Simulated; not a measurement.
Take NaF in the rock salt structure (space group Fm-3m, No. 225; a = 4.7016 Å) as the base. Axes: x, y, z lie along the cube axes.

All numbers come from plane-wave PAW DFT at the PBE level (unnamed code 420 eV), scalar-relativistic without spin-orbit coupling.

Strains are applied to the cell and any free atomic positions relax.

One change was made to it. Results:

The energy increases by 2.0 meV/atom; the band gap is nearly the same (6.09 eV against 6.10 eV); the pressure (mean of the normal stresses, compression positive) rises by 0.52 GPa (-0.01 GPa → 0.51 GPa); the shortest interatomic distance decreases by 0.041 Å to 2.310 Å.

Question: Which change produced these results?
(A) strain tensor (xx, yy, zz, yz, xz, xy) = (+0.14, −1.74, +0.60, −0.36, +1.29, +0.65) %
(B) strain tensor (xx, yy, zz, yz, xz, xy) = (−2.35, −0.08, +0.99, +0.50, −0.44, +0.87) %
(C) isotropic strain −1.58 %

Answer: A, strain tensor (xx, yy, zz, yz, xz, xy) = (+0.14, −1.74, +0.60, −0.36, +1.29, +0.65) %. For comparison, the pressure in the other runs: strain tensor (xx, yy, zz, yz, xz, xy) = (−2.35, −0.08, +0.99, +0.50, −0.44, +0.87) % gives 0.77 GPa; isotropic strain −1.58 % gives 2.37 GPa.

Whether these cells are dynamically stable was not tested.
